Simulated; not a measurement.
A run: Sc with a change (uniaxial strain ε_xx = −1.50 %); PBE, PAW, 420 eV (no spin-orbit coupling).

Input:

Input:
```yaml
crystal:
  lattice:
    - [3.2681746458, 0, 0]
    - [-1.6340873229, 2.8734236216, 0]
    - [0, 0, 5.1859977037]
  atoms:
    - { symbol: Sc, position: [0.6666666667, 0.3333333333, 0.75] }
    - { symbol: Sc, position: [0.3333333333, 0.6666666667, 0.25] }
basis: { ecutwfc: 420, ecutrho_ratio: 4, xc_grid: 2, fft_grid_basis: typed }
kpoints: { mp_grid: { grid: [20, 20, 11] } }
hamiltonian:
  xc: pbe
  dispersion: none
  pseudopotentials: { kind: paw }
scf: { occupations: { method: fermi_dirac, width: 0.1 }, convergence: { dr2_threshold: 0.0000000002 } }
relax: { f_tol: 0.005, max_steps: 50 }
output: { forces: true, stress: true }
checkpoint: { write: state.ck, write_every: 1000 }
```

Output (explanatory and most iteration lines left out):

```
Relaxation: its limit of steps is 50 (relax.max_steps)
Pseudopotential: Sc, paw, valence charge 11
Crystal: 2 atoms, lattice volume = 48.701 Å³
Basis set: ecut = 420 eV, 965 PW (Γ), exchange–correlation on 48×48×72 points (8 copies of the dense FFT grid, shifted against one another)
Bands: 15, of which v1, the nominal top of the filled ones, is band 11 counted from 1 (10 counted from 0)
Symmetry: 8 space group operations
Space group: Cmcm (ITA 63), of the structure as read, at distance tolerance 3.7e-5 Å
k-points: 666 of 4400
Functional: x = pbe(κ = 0.804, μ = 0.2195149727645171), c = pbe(β = 0.06672455060314922)
SCF iter   1: F=—  HF=-4271.680310 eV  |F-HF|=—  |Δ(HF+E_count)|=         —  Δρ=1.91e-3  dr2=1.71e-3  ethr=1.77e-3  ⟨swp⟩=3.1  Hψ=41127  notcnv=0
SCF iter   2: F=—  HF=-4271.679668 eV  |F-HF|=—  |Δ(HF+E_count)|=   6.43e-4  Δρ=1.20e-3  dr2=7.53e-4  ethr=7.78e-6  ⟨swp⟩=1.1  Hψ=15825  notcnv=0
SCF 1 converged in 7 iterations: F = -4271.679660 eV  dr2 = 2.41e-11
relax step   1: F+E_penalty+E_count = -4271.67966032 eV  Δ(F+E_penalty+E_count) = +0.000e0 eV  max|allowed force component| = 2.770e-2 eV/Å  Δτ_max = 0.0000 Å  (7 SCF iters, accepted)
Crystal: 2 atoms, lattice volume = 48.701 Å³
SCF iter   1: F=—  HF=-4271.679942 eV  |F-HF|=—  |Δ(HF+E_count)|=         —  Δρ=4.19e-4  dr2=7.83e-5  ethr=3.10e-7  ⟨swp⟩=2.0  Hψ=39588  notcnv=0
SCF iter   2: F=—  HF=-4271.679888 eV  |F-HF|=—  |Δ(HF+E_count)|=   5.42e-5  Δρ=2.00e-4  dr2=1.13e-5  ethr=3.10e-7  ⟨swp⟩=2.7  Hψ=15794  notcnv=0
SCF 2 converged in 6 iterations: F = -4271.679888 eV  dr2 = 2.37e-13
relax step   2: F+E_penalty+E_count = -4271.67988802 eV  Δ(F+E_penalty+E_count) = -2.277e-4 eV  max|allowed force component| = 1.012e-2 eV/Å  Δτ_max = 0.0129 Å  (6 SCF iters, accepted)
Crystal: 2 atoms, lattice volume = 48.701 Å³
SCF iter   1: F=—  HF=-4271.679969 eV  |F-HF|=—  |Δ(HF+E_count)|=         —  Δρ=1.12e-4  dr2=5.59e-6  ethr=2.52e-7  ⟨swp⟩=3.0  Hψ=26149  notcnv=0
SCF iter   2: F=—  HF=-4271.679923 eV  |F-HF|=—  |Δ(HF+E_count)|=   4.65e-5  Δρ=5.34e-5  dr2=8.12e-7  ethr=2.54e-8  ⟨swp⟩=1.0  Hψ=15318  notcnv=0
SCF 3 converged in 6 iterations: F = -4271.679923 eV  dr2 = 1.22e-13
relax step   3: F+E_penalty+E_count = -4271.67992253 eV  Δ(F+E_penalty+E_count) = -3.452e-5 eV  max|allowed force component| = 1.361e-5 eV/Å  Δτ_max = 0.0034 Å  (6 SCF iters, accepted)
SCF converged after 6 iterations
Free energy (F): -4271.679923 eV
Internal energy: -4271.554899 eV  (E = F + TS)
E sigma→0 (E₀):  -4271.617411 eV
Entropy (-TS):   -0.125023 eV (-62.512 meV/atom)
Fermi energy:    9.397652 eV
--- Forces (eV/Å), atoms counted from 1 ---
  atom   1  Sc     0.00000000    -0.00001361     0.00000000
  atom   2  Sc     0.00000000     0.00001361     0.00000000
--- Stress (GPa, compression-positive) ---
        1.538023       0.000000       0.000000
        0.000000       0.583719       0.000000
        0.000000       0.000000       0.442818
  P = ⅓ Tr σ = 0.8549 GPa (8.549 kbar)
--- Relaxed structure (3 steps of the walk, 3 accepted, 0 SCFs on fresh bases) ---
  atoms:
    - { symbol: Sc, position: [0.6650241319322474, 0.33004826386449493, 0.75] }
    - { symbol: Sc, position: [0.3349758680677525, 0.6699517361355051, 0.25] }
```

No phonon test of stability was made. The final runs are not spin-polarised. The cell was made from Sc in the hcp (Mg type) structure (space group P6_3/mmc, No. 194) by this change: uniaxial strain ε_xx = −1.50 %.
